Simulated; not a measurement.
H2O on the 1x1 (110) surface of rutile SnO2 (cut with top plane O), one in a 2x1 cell, energies for each (44.2 Å²). Energies are against H2O(g), without zero-point or thermal terms; each row is named by its start.

Host crystal: rutile SnO2, with a band gap (PBE, scalar-relativistic without spin-orbit coupling).

These are PBE with D3(BJ) dispersion (plane waves to 420 eV, PAW) values and carry that method's errors.

Slab: 51 atoms, 13.1 Å thick at the start under the adsorbate; k 3x3x1, smearing 0.01 eV, dipole-corrected; 22 atoms held, the rest relaxed; each run with such symmetry as its start has; no spin, no spin-orbit, no U.

A negative adsorption energy means that the adsorbate is more stable on the surface than in its reference. Starts that drift may end in the same place. Heights count from the host atoms within 0.3 Å of the top one.

```json
[
 {"starting site": "top O", "E_ads (eV)": "-0.10", "height (Å)": "2.80", "nearest host atom (Å)": "O 2.96", "bonded to": "none within bonding distance", "change of the vacuum step (eV)": "0.89", "lateral drift (Å)": "1.0"},
 {"starting site": "over Sn at depth 1.2 Å", "E_ads (eV)": "-0.10", "height (Å)": "2.81", "nearest host atom (Å)": "O 2.98", "bonded to": "none within bonding distance", "change of the vacuum step (eV)": "0.88", "lateral drift (Å)": "0.6"},
 {"starting site": "over O at depth 1.3 Å (the adsorbate came apart)", "E_ads (eV)": "-1.56", "height (Å)": "0.58", "nearest host atom (Å)": "Sn 2.05", "bonded to": "O + Sn", "change of the vacuum step (eV)": "-0.59", "lateral drift (Å)": "1.6"}
]
```
